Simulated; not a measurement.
```yaml
crystal:
  lattice:
    - [4.68527, 0.00000, 0.00000]
    - [-2.34263, 4.05756, 0.00000]
    - [0.00000, 0.00000, 30.72433]
  atoms:
    - { symbol: In, position: [0.00000, 0.00000, 0.99993] }
    - { symbol: Sb, position: [0.00000, 0.00000, 0.09388] }
    - { symbol: In, position: [0.66667, 0.33333, 0.12518] }
    - { symbol: Sb, position: [0.66667, 0.33333, 0.21858] }
    - { symbol: In, position: [0.33333, 0.66667, 0.24985] }
    - { symbol: Sb, position: [0.33333, 0.66667, 0.34327] }
    - { symbol: In, position: [0.00000, 0.00000, 0.37470] }
    - { symbol: Sb, position: [0.00000, 0.00000, 0.46858] }
    - { symbol: In, position: [0.33333, 0.66667, 0.50002] }
    - { symbol: Sb, position: [0.33333, 0.66667, 0.59380] }
    - { symbol: In, position: [0.00000, 0.00000, 0.62525] }
    - { symbol: Sb, position: [0.00000, 0.00000, 0.71911] }
    - { symbol: In, position: [0.33333, 0.66667, 0.75042] }
    - { symbol: Sb, position: [0.33333, 0.66667, 0.84383] }
    - { symbol: In, position: [0.66667, 0.33333, 0.87510] }
    - { symbol: Sb, position: [0.66667, 0.33333, 0.96851] }
```

Method: PBE (plane waves to 420 eV, PAW). No spin–orbit coupling; with elements this heavy it can move edges by tenths of an eV. Its k-point mesh 12×12×2, Fermi–Dirac width 0.01 eV.

Task: Which polytype is this, and how does it compare with the cubic form?

Result: InSb 8H (hcchhhcc), stacking ACBABABC, hexagonality 50 %, space group P3m1 (a stacking that need not occur in nature); +5.4 meV/atom against 3C, layer spacing over a = 0.8197 (ideal 0.8165).
